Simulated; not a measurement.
Consider interstitial Li in wurtzite CdS, charge state +1. The step: a direct jump of one Li atom; the atom moves 3.42 Å along (0.00, -0.01, 0.50) of the unit cell; the moving atom starts with neighbours 2 Cd at 3.05, Cd at 3.07, Cd at 3.11, Cd at 3.14, Cd at 3.15; S at 2.45, 2 S at 2.47 Å and ends with 2 Cd at 3.05, Cd at 3.07, Cd at 3.11, Cd at 3.14, Cd at 3.15; S at 2.45, 2 S at 2.47 Å. DFT values are from the program (plane-wave PAW, 420 eV unless said) in a cell of 72 host sites, spin-restricted, static, with no finite-size correction. The charge state is imposed; whether it is stable for some Fermi level was not computed. Sites that were not tried may lie lower. For the PBE band: the check of the saddle point's order was inconclusive, and it lies on a symmetry element of the cell, where a band can be held.

```tsv
Level	Forward barrier (eV)	Cost of the band or of the saddle's single point
CHGNet universal potential (has no charge state), its own band	0.24	-
PBE, one k-point at (0.125, 0.250, 0.250), band relaxed	0.30	roughly 80 core-minutes
PBE, a 2×2×2 k-point mesh shifted by half a step along c, same geometries	0.30	about 7 core-minutes (a rough figure)
r2SCAN at 500 eV, one k-point at (0.125, 0.250, 0.250), same geometries	0.33	around 4 core-minutes (rough)
```

The program is a first-principles code.
